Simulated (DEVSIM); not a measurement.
Device: Au/ZrO2/p-Si capacitor, at 300 K.

```csv
layer (left to right),material,thickness (nm),Na (cm⁻³)
1,ZrO2,20.0,-
2,Si,2000,7.9e16
```

Metal gate on the left, work function 5.1 eV. Fixed charge at the semiconductor interface -1.1e10 cm⁻² (in units of +e); interface traps 3e11 cm⁻² eV⁻¹, uniform in energy, neutral level at 0.5 of the gap above the valence band.

This is a model device: material constants are rounded textbook-type values typed into the input, and sizes, dopings and lifetimes were drawn at random. Values at 300 K.

| parameter | ZrO2 | Si |
|---|---|---|
| gap (eV) | 5.7 | 1.124 |
| affinity (eV) | 2.6 | 4.05 |
| permittivity | 25 | 11.7 |
| Nc (cm⁻³) | - | 2.86e19 |
| Nv (cm⁻³) | - | 3.1e19 |

DEVSIM, 1D Poisson equation in equilibrium, Boltzmann statistics, complete ionisation; no quantum confinement or tunnelling. Metal contacts follow the ideal Schottky-Mott rule: no Fermi-level pinning, no interface dipoles.

### Question
Give the band bending (positive: bands bend down) and minority sheet density.

### Answer

```json
[
 {"Vg (V)": "-0.5", "ψs (V)": "-0.148", "minority carriers (cm⁻²)": "< 1e8"},
 {"Vg (V)": "-0.2", "ψs (V)": "-0.101", "minority carriers (cm⁻²)": "< 1e8"},
 {"Vg (V)": "0.1", "ψs (V)": "0.022", "minority carriers (cm⁻²)": "< 1e8"},
 {"Vg (V)": "0.4", "ψs (V)": "0.255", "minority carriers (cm⁻²)": "< 1e8"},
 {"Vg (V)": "0.7", "ψs (V)": "0.511", "minority carriers (cm⁻²)": "< 1e8"},
 {"Vg (V)": "1", "ψs (V)": "0.775", "minority carriers (cm⁻²)": "3.0e9"},
 {"Vg (V)": "1.3", "ψs (V)": "0.933", "minority carriers (cm⁻²)": "8.6e11"}
]
```
